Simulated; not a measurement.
Where the default PAW files enter, the runs use the earlier of the program's two default sets.

**Evanescent states of Mg₂Si (Fm-3m, 3 atoms a cell, 21.2 Å³ an atom) along the normal of (001)**

Computed with r2SCAN (plane waves, PAW).

The gap is the functional's own. No spin-orbit coupling. Mid-gap values are those at the computed energy nearest the middle.

Energies count from the valence-band top; κ is the least over a 8×8 mesh across the current.

```tsv
E (eV)	κ (1/Å)	where
0.03	0.033	Γ
0.07	0.057	Γ
0.12	0.073	Γ
0.17	0.085	Γ
0.23	0.095	Γ
0.28	0.092	off Γ
0.33	0.078	off Γ
0.38	0.061	off Γ
0.42	0.035	off Γ
```

How thick must the barrier be to attenuate the transmission by 10^4 when the electrodes' Fermi level lies at 0.38 eV, and what attenuation does that film give at 0.03 eV?

d = 4 ln 10 / (2 × 0.061) = 75.5 Å. At 0.03 eV it gives 4 × 0.033/0.061 = 2.2 decades.
